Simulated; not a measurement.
SrO under load (space group I4/mmm), PBE, rigid bands. Condition of this run: uniaxial stress along [001] of -1.8 GPa (compression positive) (the target of the relaxation). Band gap 3.28 eV, N_c = 2.47e19 cm⁻³ and N_v = 1.91e20 cm⁻³ at 300 K, conductivity masses along z (a = (0.00, 2.55, 2.59) Å; b = (2.55, 0.00, 2.59) Å; c = (2.55, 2.55, 0.00) Å) of 0.429 mₑ (electrons) and 3.48 mₑ (holes). Take k_BT = 0.02585 eV.

### Question
What thermal injection velocity √(2k_BT/πm) limits a ballistic channel along the direction named?

### Answer
8.21e6 cm/s for electrons and 2.88e6 cm/s for holes, a ratio of √(m_h/m_e) = 2.85, for dilute carriers.

### Question
A film of it is 5 nm thick, with its normal along the direction named. Estimate the confinement energies in an infinite well.

### Answer
ħ²π²/(2m t²) = 0.376 eV·nm²/(m/mₑ × t²) gives 35.1 meV for electrons and 4.32 meV for holes, so the gap would widen to about 3.32 eV. Finite barriers and nonparabolic bands lower this, and with several valleys or bands the heaviest mass along the normal sets the lowest level, not this average.

### Question
Find the intrinsic carrier density and the intrinsic Fermi level.

### Answer
n_i = √(N_c N_v) exp(−E_g/2k_BT) = 6.87e19 × exp(−63.44) = 1.9e-8 cm⁻³. The level lies (k_BT/2) ln(N_v/N_c) = 26 meV from mid-gap (positive towards the conduction band). Each 0.1 eV added to the gap lowers n_i by a factor of 6.9.

Rigid bands with the computed gap; masses take one relaxation time for all states. Spin-orbit coupling is left out; where it splits the top of the valence band, N_v and the p-type Seebeck coefficient come out somewhat high without it. Geometry: cell and atoms relaxed with PBEsol.
